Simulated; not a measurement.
Consider Cu in the fcc (Cu type) structure (space group Fm-3m, No. 225; a = 3.577 Å).

The other end (x = 1) is Au in the fcc (Cu type) structure (space group Fm-3m, No. 225): 17.54 Å³/atom, gap zero.

The values are results of r2SCAN (plane waves to 500 eV, PAW, without spin-orbit coupling), not measurements.

Before the change:

The shortest interatomic distance is 2.529 Å.

Now apply this change: a fraction x = 0.333 of the Cu sites is given to Au, ordered in a cell of 3 atoms (starting symmetry Immm) and fully relaxed.

Starting cell:

```yaml
crystal:
  lattice:
    - [0.00000, -1.88855, -1.88855]
    - [-3.77710, 0.00000, 0.00000]
    - [1.88855, 3.77710, -1.88855]
  atoms:
    - { symbol: Au, position: [0.00000, 0.00000, 0.00000] }
    - { symbol: Cu, position: [0.33333, 0.33333, 0.66667] }
    - { symbol: Cu, position: [0.66667, 0.66667, 0.33333] }
```

Problem. How does this affect the mixing energy?

Solution. The mixing energy comes out as -0.03 eV/atom (to 0.01 eV only: unlike meshes or grids).

Problem. How does this affect the deviation of the volume from the linear?

Solution. The deviation of the volume from the linear (Vegard-type) interpolation comes out as +0.6 %.

Problem. What happens to the shortest interatomic distance?

Solution. The shortest interatomic distance grows by 0.0394 Å (2.529 Å → 2.569 Å).

Each cell is one ordered arrangement of few atoms, which overstates ordering effects compared with a random alloy. No phonon test of stability was made. The final runs are not spin-polarised.

The program is a code for electronic structure.
